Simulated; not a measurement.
## HfC: biaxial strain −0.50 %, plane normal [001], relaxed out of plane

Base system: HfC in the rock salt structure (space group Fm-3m, No. 225; a = 4.6513 Å; relaxed with 0.1 eV smearing). Axes: x, y, z lie along the cube axes.

Now apply this change: compressive biaxial strain of 0.50 % in the plane normal to [001], as in epitaxy on a mismatched substrate; the out-of-plane cell vector and the atoms relax.

Method: PBE (PAW; 420 eV plane waves; no SOC). k-mesh 21×21×21 (Γ-centred); smearing 0.1 eV (Fermi–Dirac).

```tsv
quantity	base	changed	shift
volume per atom	12.58 Å³	12.48 Å³	-0.10 Å³
space group	Fm-3m (No. 225)	I4/mmm (No. 139)	–
energy relative to the base (free energy F)	0 meV/atom	+1.1 meV/atom	+1.1 meV/atom
pressure (mean of the normal stresses, compression positive)	0.0 GPa	1.9 GPa	+1.9 GPa
band gap	zero	zero	–
out-of-plane strain	–	+0.21 %	–
```

Final structure (turned so that z lies along the plane normal):

```
CELL_PARAMETERS angstrom
      3.27252     0.00000     0.00000
      0.00000     3.27252     0.00000
      1.63626    -1.63626     2.33046
ATOMIC_POSITIONS crystal
  Hf 0.00000 0.00000 0.00000
  C  0.50000 0.50000 0.00000
```

Whether these cells are dynamically stable was not tested. The final runs are not spin-polarised.
